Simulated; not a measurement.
Data:

```yaml
crystal:
  lattice:
    - [0.00000, 2.83888, 2.83888]
    - [2.83888, 0.00000, 2.83888]
    - [2.83888, 2.83888, 0.00000]
  atoms:
    - { symbol: Al, position: [0.00000, 0.00000, 0.00000] }
    - { symbol: As, position: [0.75000, 0.75000, 0.75000] }
```

Calculation: r2SCAN with spin-orbit coupling, rigid bands (plane waves, PAW). Cell: cell and atoms relaxed with r2SCAN.

Question: What conductivity effective mass do dilute holes have at 300 K?

Answer: 0.59 mₑ.

Question: What conductivity effective mass do dilute electrons have at 300 K?

Answer: 0.33 mₑ.

Question: And the band gap?

Answer: 1.72 eV at this level; semilocal functionals usually fall short of the measured gap.

Rigid bands, one relaxation time for all states, no polarons.
